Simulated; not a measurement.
A constructed model of the (110) surface of bcc Nb, a pseudomorphic layer of W in the host's stacking (bottom of the slab: a bare face, its two planes held)

Method: PBE (plane waves to 420 eV, PAW).

Slab: 7 atoms, 14.7 Å thick at the start; k 14x14x1, smearing 0.1 eV, dipole-corrected; 2 atoms held, the rest relaxed; symmetry of the start imposed; no spin, no spin-orbit, no U. It is one candidate, not shown to be the stable structure of the face.

```yaml
work_function_of_the_top_face: 4.69 eV
cost: roughly 5 core-minutes
```
